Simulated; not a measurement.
Several settings converged on Ni₃Si (Pm-3m, 4 atoms in the cell)

```yaml
crystal:
  lattice:
    - [3.52755, 0.00000, 0.00000]
    - [0.00000, 3.52755, 0.00000]
    - [0.00000, 0.00000, 3.52755]
  atoms:
    - { symbol: Si, position: [0.00000, 0.00000, 0.00000] }
    - { symbol: Ni, position: [0.00000, 0.50000, 0.50000] }
    - { symbol: Ni, position: [0.50000, 0.00000, 0.50000] }
    - { symbol: Ni, position: [0.50000, 0.50000, 0.00000] }
```

Base method: PBE (plane waves, PAW).

Base settings: basis.ecutwfc = 420 eV; kpoints.mp_grid.grid = 9 9 9; hamiltonian.xc = pbe; hamiltonian.pseudopotentials = {kind: paw} (the program's default PAW files); scf.occupations.method = gaussian; scf.occupations.width = 0.1 eV.

Core times come from one kind of shared machine, to one figure; runs under 30 s give none.

**Zone-centre phonons against the cutoff**

In this ladder: phonons.method = dfpt.

The mesh stays at the base's, so the ladder's end is converged at best in this setting alone.

Frequencies are those of the unrelaxed cell, without the LO-TO term of polar crystals.

Only quantities that move along the ladder and can be compared are tabulated.

```tsv
basis.ecutwfc	highest zone-centre frequency (cm⁻¹)	lowest optical frequency (cm⁻¹)	core time / last (rough)
210 eV	171.5	-149.4	0.3
295 eV	312.4	192.0	0.4
420 eV	306.0	186.4	0.6
630 eV	305.8	186.4	1
```

A negative frequency stands for an imaginary one. The one at 210 eV comes from the low cutoff and is gone at the finer ones.

Coarsest basis.ecutwfc that holds the lowest optical frequency within 1 cm⁻¹ of the last step, with all finer ones: 420 eV; the step before is off by 5.6 cm⁻¹.

Coarsest basis.ecutwfc that holds the highest zone-centre frequency within 5 cm⁻¹ of the last step, with all finer ones: 420 eV; the step before is off by 6.6 cm⁻¹.

**Zone-centre phonons against the mesh**

In this ladder: phonons.method = dfpt.

Frequencies are those of the unrelaxed cell, without the LO-TO term of polar crystals.

Only quantities that move along the ladder and can be compared are tabulated.

```tsv
kpoints.mp_grid.grid	highest zone-centre frequency (cm⁻¹)	lowest optical frequency (cm⁻¹)
3 3 3	303.8	196.3
5 5 5	308.9	189.8
7 7 7	306.7	187.2
17 17 17	306.2	186.5
```

Coarsest kpoints.mp_grid.grid that holds the lowest optical frequency within 5 cm⁻¹ of the last step, with all finer ones: 5 5 5; the step before is off by 9.8 cm⁻¹.

Coarsest kpoints.mp_grid.grid that holds the highest zone-centre frequency within 1 cm⁻¹ of the last step, with all finer ones: 7 7 7; the step before is off by 2.8 cm⁻¹.

**The force threshold of a relaxation**

On Ni3Si (P4mm, 4 atoms in the cell): one atom moved by 0.15 angstrom.

In this ladder: relax = atoms.

The mesh stays at the base's, so the ladder's end is converged at best in this setting alone.

Only quantities that move along the ladder and can be compared are tabulated.

```tsv
relax.f_tol	largest force left (eV/Å)	relaxation steps
0.2 eV/Å	0.0115	3
0.05 eV/Å	0.0102	4
0.02 eV/Å	0.0095	4
0.001 eV/Å	0.0001	6
```

Each run ends with its largest force below the threshold set. At 0.2 eV/Å the last step happened to land far below it.

On the base run: the starting cell has typed, rounded lattice constants, without a prior relaxation at this level. Its lattice was rescaled by up to half a per cent. Spin polarisation is off. In the base run, with a pressure of about -4 GPa the cell is away from its equilibrium volume at this level.

Keys are those of the program.
